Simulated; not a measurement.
Consider a (110) superlattice of 7 layers of Sn and 7 of MgTe (both in the zinc blende type), in-plane lattice that of Sn; the cell holds Sn14Mg7Te7 (MgTe held in this type, which need not be the stable form); the substrate's cell, relaxed on its own mesh, departs from cubic by 0.1 %.

The numbers are results of PBE (plane waves to 420 eV, PAW), not measurements. Spin–orbit coupling is left out; with elements this heavy it can move edges by tenths of an eV. Its k-point mesh 7×5×1, Fermi–Dirac width 0.01 eV.

Predict its period and gap.

The period is 32.39 Å, the in-plane lattice vector is 4.710 Å and the strain of bulk MgTe held on this lattice, in plane and along the normal is +2.33 and +2.18 %, then -1.85 %. The superlattice has no PBE gap over the mesh and listed points off it: the valence top (6.21 eV) lies slightly above the conduction bottom (6.18 eV), at another k-point. The mesh alone would show a gap of 0.06 eV, so the overlap is too small to settle whether the real superlattice has a gap.
